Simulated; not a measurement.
# Input and output of a self-consistent single point for MgFe2O4 (C2/m, 7 atoms in the cell) (unnamed code)

Level of theory: PBEsol, PAW files made with PBE (plane waves; the unnamed code).

The input file:

Unnamed-code input:
```yaml
crystal:
  lattice:
    - [5.35341000, -1.69212500, 0.00000000]
    - [5.35341000, 1.69212500, 0.00000000]
    - [-1.35609000, 0.00000000, 4.88093800]
  atoms:
    - { symbol: Mg, position: [0.50000000, 0.50000000, 0.00000000] }
    - { symbol: Fe, position: [0.86537000, 0.86537000, 0.49984000], spin: 4.0 }
    - { symbol: Fe, position: [0.13463000, 0.13463000, 0.50016000], spin: 4.0 }
    - { symbol: O, position: [0.33058000, 0.33058000, 0.67051000] }
    - { symbol: O, position: [0.66942000, 0.66942000, 0.32949000] }
    - { symbol: O, position: [0.04584000, 0.04584000, 0.77687000] }
    - { symbol: O, position: [0.95416000, 0.95416000, 0.22313000] }
basis:
  ecutwfc: 420.0
kpoints:
  mp_grid: { grid: [6, 6, 4] }
hamiltonian:
  xc: pbesol
  pseudopotentials: { paw: { folder: ./paw }, kind: paw }
magnetization:
  spin_polarized: true
scf:
  occupations: { method: gaussian, width: 0.05 }
output:
  forces: true
  eigenvalues: true
  stress: true
```

The program printed (abridged):

```
WARN dft: RAYON_NUM_THREADS=1 ignored (pool sized by the plan → 1); use --threads N
Pseudopotentials: kind: paw
Pseudopotential: Mg, paw, valence charge 10
Pseudopotential: Fe, paw, valence charge 16
Pseudopotential: O, paw, valence charge 6
Crystal: 7 atoms, lattice volume = 88.429 Å³
Basis set: ecut = 420 eV, 1731 PW (Γ), exchange–correlation on 80×80×72 points (8 copies of the dense FFT grid, shifted against one another)
Bands: 45, of which v1, the nominal top of the filled ones, is band 33 counted from 1 (32 counted from 0)
Symmetry: 4 space group operations
Space group: C2/m (ITA 12), of the structure as read, at distance tolerance 4.5e-5 Å
Magnetic group: BNS 12.58 (UNI 65), of the structure as read, at distance tolerance 4.5e-5 Å
k-points: 47 of 144
PAW frozen core: Mg, regenerated for the run's functional, and the local potential with it
PAW frozen core: Fe, regenerated for the run's functional, and the local potential with it
PAW frozen core: O, regenerated for the run's functional, and the local potential with it
Initial density: superposition of atomic densities (chi_scale 0.1, normalization cell, long waves kept (reshape's long-wave potential 0.05 eV rms))
Starting moments: Σ|m| = 8 μB on 2 of 7 sites
Initial wavefunctions: pseudopotential atomic-orbital guess
Eigensolver: davidson
Functional: x = pbesol(κ = 0.804, μ = 0.12345679012345678), c = pbesol(β = 0.046)
SCF iter   1: F=—  HF=-13053.256286 eV  |F-HF|=—  |Δ(HF+E_count)|=         —  Δρ=6.13e-2 (↑4.32e-2 ↓6.13e-2)  dr2=7.22e0  dr2_m=3.52e-1  M=7.795 μB ∫|m|=7.795 μB  β_m=0.30  ethr=3.10e-3  ⟨swp⟩=6.0  Hψ=15572  notcnv=0  defer=6
Mixer restart at iter 1: flushing history
all-band conjugate gradients solve this SCF's bands
preconditioner: auto → Kerker (q_TF=auto, 2.598 Å⁻¹)
spin=Collinear: Kerker preconditioning applied to the charge; magnetization (m = ρ↑ − ρ↓) channel mixes plain (no charge-response kernel on spin).
SCF iter   2: F=—  HF=-13053.631779 eV  |F-HF|=—  |Δ(HF+E_count)|=   3.75e-1  Δρ=3.43e-2 (↑3.43e-2 ↓2.65e-2)  dr2=1.49e0  dr2_m=4.49e-1  M=8.812 μB ∫|m|=8.812 μB  β_m=0.36  ethr=3.10e-3  ⟨swp⟩=2.6  Hψ=7959  notcnv=0  defer=444
   [... lines left out ...]
SCF iter  12: F=—  HF=-13053.708621 eV  |F-HF|=—  |Δ(HF+E_count)|=   6.81e-7  Δρ=6.37e-5 (↑3.66e-5 ↓6.37e-5)  dr2=1.20e-5  dr2_m=5.77e-7  M=9.897 μB ∫|m|=9.904 μB  β_m=0.92  ethr=1.27e-7  ⟨swp⟩=2.0  Hψ=5833  notcnv=0  defer=428
SCF iter  13: F=—  HF=-13053.708625 eV  |F-HF|=—  |Δ(HF+E_count)|=   4.34e-6  Δρ=1.37e-5 (↑1.37e-5 ↓1.25e-5)  dr2=1.44e-6  dr2_m=1.15e-8  M=9.897 μB ∫|m|=9.904 μB  β_m=0.96  ethr=1.82e-8  ⟨swp⟩=2.0  Hψ=5789  notcnv=0  defer=428
SCF iter  14: F=—  HF=-13053.708626 eV  |F-HF|=—  |Δ(HF+E_count)|=   4.27e-7  Δρ=4.58e-6 (↑3.35e-6 ↓4.58e-6)  dr2=5.10e-8  dr2_m=3.82e-9  M=9.897 μB ∫|m|=9.904 μB  β_m=0.98  ethr=2.18e-9  ⟨swp⟩=2.0  Hψ=5813  notcnv=0  defer=428
SCF iter  15: F=-13053.708626 eV  HF=-13053.708626 eV  |F-HF|=4.89e-9  |Δ(HF+E_count)|=   4.31e-9  Δρ=3.23e-6 (↑1.46e-6 ↓3.23e-6)  dr2=1.37e-8  dr2_m=1.67e-9  M=9.897 μB ∫|m|=9.904 μB  ethr=7.73e-11  ⟨swp⟩=8.9  Hψ=18814  notcnv=0
SCF 1 converged in 15 iterations: F = -13053.708626 eV  dr2 = 1.37e-8
WARN: an SCF from antiferromagnetic starting moments (0.00, -4.00, 4.00, 0.00, 0.00, 0.00, 0.00 Bohr magnetons, atom by atom) was not made, by what the run has …
SCF converged after 15 iterations
Magnetization: 9.8974 μB (37.9487 up, 28.0513 down)
Absolute magnetization: 9.9044 μB (∫|ρ↑−ρ↓|, with the PAW one-centre terms)
Spin contamination: 0.0136 ħ² per cell (⟨S²⟩ above its minimum at these occupations)
Per-site moments (μB) at R_I (Å): [(0.013141590033058675, 0.8706995182409896), (3.6062013671972695, 0.7807208246653146), (3.606201367197268, 0.7807208246653141), (0.38634178190293184, 0.816912685122917), (0.38634178190293206, 0.8169126851229173), [...]
Free energy (F): -13053.708626 eV
Harris-Foulkes:  -13053.708626 eV  (|F-HF|=4.89e-9)
Internal energy: -13053.705011 eV  (E = F + TS)
E sigma→0 (E₀):  -13053.706818 eV
Entropy (-TS):   -0.003615 eV (-0.516 meV/atom)
Fermi energy:    7.370340 eV
--- Per-component energies (eV) ---
  E_band       = -1176.908158
  E_kinetic    = 1378.675930
  E_local      = -9815.633416  (includes V_loc(G=0)·N_el)
  E_nonlocal   = 992.429809
  E_hartree    = 3895.537355
  E_xc         = -522.183974
  E_vxc        = -671.509160  (∫ρ·V_xc dr)
  E_paw        = -3614.588493  (= ΣΔE_a)
  E_vpaw       = -851.951838  (= ΣTr[D̂ρ^β])
  E_aug_tail   = 0.000813  (compensation charges beyond the density's cutoff)
  E_ewald      = -5368.501453
  E_core_change = 0.558418  (= ΣΔE_core)
  E_smearing   = -0.003615  (= −TS)
  E_closure    = 0.000000  (closes the sum)
   [... lines left out ...]
--- Stress (GPa, compression-positive) ---
       -5.889023       0.000000       1.143011
        0.000000      -5.379325      -0.000000
        1.143010      -0.000000      -3.826697
  P = ⅓ Tr σ = -5.0317 GPa (-50.317 kbar)
  The stress holds the Pulay correction. Without it, at fixed plane waves, as pw.x and ABINIT print it: P = -5.4553 GPa
--- Band table (eV; the first three rows and the last of 94) ---
  k-point 0 ↑: bands = ["-83.0022", "-82.9977", "-66.3321", "-49.1845", "-49.1779", "-49.1382", "-49.1364", "-49.0960", "-49.0550", "-33.3024", "-33.2869", "-33.2554", "-11.8008", "-10.7812", "-10.6194", "-10.2139", "0.3842", "0.9925", "1.4537", [...]
  k-point 1 ↑: bands = ["-83.0022", "-82.9977", "-66.3321", "-49.1845", "-49.1779", "-49.1382", "-49.1365", "-49.0960", "-49.0550", "-33.3024", "-33.2869", "-33.2554", "-11.7187", "-10.8760", "-10.5489", "-10.2961", "0.6064", "0.9762", "1.3313", [...]
  k-point 2 ↑: bands = ["-83.0022", "-82.9977", "-66.3321", "-49.1845", "-49.1779", "-49.1382", "-49.1365", "-49.0960", "-49.0550", "-33.3024", "-33.2869", "-33.2554", "-11.6154", "-10.9737", "-10.4525", "-10.4220", "0.9607", "1.0043", "1.1153", [...]
  k-point 46 ↓: bands = ["-78.3726", "-78.3721", "-66.3226", "-44.6563", "-44.6428", "-44.6102", "-44.6096", "-44.5776", "-44.5722", "-33.2917", "-33.2739", "-33.2437", "-10.8592", "-10.2368", "-9.8756", "-9.7796", "1.9613", "2.6068", "2.6868", [...]
```

The run converged in 15 iterations.

The starting cell comes from a database of computed structures (which also holds hypothetical and non-ambient phases and stackings), without a prior relaxation at this level. The magnetic order is the one reached from the typed start; others were not searched systematically. The program warned that, by what it read of turns of the moments, another magnetic order lies lower. With a pressure of about -5 GPa the cell is away from its equilibrium volume at this level. The unnamed code's pressure includes its estimate of the finite-basis (Pulay) stress.
